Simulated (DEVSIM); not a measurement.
System: TiN/ZrO2/p-Si capacitor, at 300 K.

Layer 1 from the left is ZrO2, thickness (nm) 8.70. Layer 2 from the left is Si, thickness (nm) 3400, Na (cm⁻³) 2.8e16.

Metal gate on the left, work function 4.7 eV. Fixed charge at the semiconductor interface 0 cm⁻² (in units of +e); interface traps 8.6e11 cm⁻² eV⁻¹, uniform in energy, neutral level at 0.7 of the gap above the valence band.

Constants are typed, rounded textbook-type inputs, not results; the design itself was drawn at random and stands for no fabricated device. Values at 300 K.

ZrO2: gap (eV) 5.7, affinity (eV) 2.6, permittivity 25. Si: gap (eV) 1.124, affinity (eV) 4.05, permittivity 11.7, Nc (cm⁻³) 2.86e19, Nv (cm⁻³) 3.1e19.

DEVSIM, 1D Poisson equation in equilibrium, Boltzmann statistics, complete ionisation; no quantum confinement or tunnelling. Metal contacts follow the ideal Schottky-Mott rule: no Fermi-level pinning, no interface dipoles.

Q: What does the simulation give for the minimum of the low-frequency capacitance, the threshold voltage (band bending 2φF)?

A: minimum of the low-frequency capacitance 0.185 μF/cm²; threshold voltage (band bending 2φF) 0.51 V.
